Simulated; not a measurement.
Base system: W in the bcc (W type) structure (space group Im-3m, No. 229; a = 3.1838 Å; relaxed with 0.1 eV smearing). Axes: x, y, z lie along the cube axes.

All numbers come from DFT with PBE, PAW potentials and a 420 eV plane-wave cutoff, spin-orbit coupling left out.

Before the change:

```
Quantity                        Result
-----------------------------  -------
Shortest interatomic distance  2.757 Å
Band gap                          zero
```

Modification: uniaxial strain ε_yy = +1.24 %, all other strain components held at zero; the atoms relax in the strained cell.

### Question
How does this affect the stress, energy relative to the base, shortest interatomic distance and band gap?

### Answer
The stress (xx, yy, zz, yz, xz, xy; compression positive) comes out as (-2.4, -6.1, -2.4, 0.0, 0.0, 0.0) GPa; the energy grows by 3.8 meV/atom; the shortest interatomic distance increases by 0.0114 Å, from 2.757 Å to 2.769 Å; the band gap is still zero.

Stability against distortions was not tested. All final runs are without spin polarisation.
